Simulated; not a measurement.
Starting structure for Ag on the 1x1 (110) surface of bcc Ta, one in a 2x2 cell, started at the site 'bridge Ta-Ta (span 3.3 Å)'.

```yaml
crystal:
  lattice:
    - [5.74873, 0.00000, 0.00000]
    - [-1.91624, 5.41995, 0.00000]
    - [0.00000, 0.00000, 26.50000]
  atoms:
    - { symbol: Ta, position: [0.25000, 0.25000, 0.37115] }
    - { symbol: Ta, position: [0.25000, 0.75000, 0.37115] }
    - { symbol: Ta, position: [0.75000, 0.25000, 0.37115] }
    - { symbol: Ta, position: [0.75000, 0.75000, 0.37115] }
    - { symbol: Ta, position: [0.00000, 0.00000, 0.45545] }
    - { symbol: Ta, position: [0.00000, 0.50000, 0.45545] }
    - { symbol: Ta, position: [0.50000, 0.00000, 0.45545] }
    - { symbol: Ta, position: [0.50000, 0.50000, 0.45545] }
    - { symbol: Ta, position: [0.25000, 0.25000, 0.54455] }
    - { symbol: Ta, position: [0.25000, 0.75000, 0.54455] }
    - { symbol: Ta, position: [0.75000, 0.25000, 0.54455] }
    - { symbol: Ta, position: [0.75000, 0.75000, 0.54455] }
    - { symbol: Ta, position: [0.00000, 0.00000, 0.62885] }
    - { symbol: Ta, position: [0.00000, 0.50000, 0.62885] }
    - { symbol: Ta, position: [0.50000, 0.00000, 0.62885] }
    - { symbol: Ta, position: [0.50000, 0.50000, 0.62885] }
    - { symbol: Ag, position: [0.25000, 0.25000, 0.73375] }
```

All values below come from PBE (plane waves to 420 eV, PAW).

Slab: 17 atoms, 6.8 Å thick at the start under the adsorbate (thin: gaps and levels are the slab's own); k 5x5x1, smearing 0.1 eV, dipole-corrected; 8 atoms held, the rest relaxed; symmetry of the start imposed; no spin, no spin-orbit, no U, no dispersion correction. Held atoms (counted from 1): 1, 2, 3, 4, 5, 6, 7, 8.

**Question.** Which atoms move most when this structure relaxes, how far, and what energy is gained?

**Answer.** the energy falls by 0.67 eV. At the end it is bonded to 4 Ta. In PBE it is, or lies within 0.03 eV of, the lowest of the starts that converged. Moves over a fifth of the largest (Å, atoms counted from 1):

```tsv
atom	Δx	Δy	Δz
Ag17	0.00	0.00	-0.61
```

Path of the relaxation:

| step | E − E_final (eV) | largest force component (eV/Å) |
|---|---|---|
| 1 | 0.672 | 1.519 |
| 2 | 0.327 | 1.293 |
| 3 | 0.091 | 0.684 |
| 4 | 0.008 | 0.111 |
| 5 | 0.000 | 0.053 |
| 6 | 0.000 | 0.007 |
